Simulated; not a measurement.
## (ZnSe)15/(HgS)5 zinc blende (001) superlattice on Ge (HgS held in this type, which need not be the stable form)

A (001) superlattice of 15 double layers of ZnSe and 5 of HgS (both in the zinc blende type), in-plane lattice that of Ge; the cell holds Zn15Se15Hg5S5; its two interfaces are unlike, and offsets are their mean (HgS held in this type, which need not be the stable form).

Method: PBE (plane waves to 420 eV, PAW). Scalar-relativistic, without spin–orbit coupling; with elements this heavy it can move edges by tenths of an eV. Its k-point mesh 8×8×1, Fermi–Dirac width 0.01 eV.

The period is 58.47 Å. The in-plane lattice vector comes out as 4.078 Å. The strain of bulk ZnSe held on this lattice, in plane and along the normal is +0.59 %, then -0.68 % and the strain of bulk HgS held on this lattice, in plane and along the normal is -3.76 %, then +5.35 %. The PBE gap of the superlattice over the mesh and listed points off it comes out as 0.14 eV.

```
CELL_PARAMETERS angstrom
      4.07765     0.00000     0.00000
      0.00000     4.07765     0.00000
      0.00000     0.00000    58.46580
ATOMIC_POSITIONS crystal
  Zn 0.00000 0.00000 0.00141
  Se 0.50000 0.00000 0.02575
  Zn 0.50000 0.50000 0.05002
  Se 0.00000 0.50000 0.07440
  Zn 0.00000 0.00000 0.09873
  Se 0.50000 0.00000 0.12309
  Zn 0.50000 0.50000 0.14742
  Se 0.00000 0.50000 0.17178
  Zn 0.00000 0.00000 0.19611
  Se 0.50000 0.00000 0.22047
  Zn 0.50000 0.50000 0.24480
  Se 0.00000 0.50000 0.26916
  Zn 0.00000 0.00000 0.29349
  Se 0.50000 0.00000 0.31785
  Zn 0.50000 0.50000 0.34218
  Se 0.00000 0.50000 0.36654
  Zn 0.00000 0.00000 0.39088
  Se 0.50000 0.00000 0.41523
  Zn 0.50000 0.50000 0.43957
  Se 0.00000 0.50000 0.46392
  Zn 0.00000 0.00000 0.48827
  Se 0.50000 0.00000 0.51262
  Zn 0.50000 0.50000 0.53697
  Se 0.00000 0.50000 0.56132
  Zn 0.00000 0.00000 0.58567
  Se 0.50000 0.00000 0.61002
  Zn 0.50000 0.50000 0.63438
  Se 0.00000 0.50000 0.65873
  Zn 0.00000 0.00000 0.68314
  Se 0.50000 0.00000 0.70719
  Hg 0.50000 0.50000 0.73691
  S  0.00000 0.50000 0.76390
  Hg 0.00000 0.00000 0.79093
  S  0.50000 0.00000 0.81791
  Hg 0.50000 0.50000 0.84489
  S  0.00000 0.50000 0.87189
  Hg 0.00000 0.00000 0.89886
  S  0.50000 0.00000 0.92587
  Hg 0.50000 0.50000 0.95281
  S  0.00000 0.50000 0.98004
```
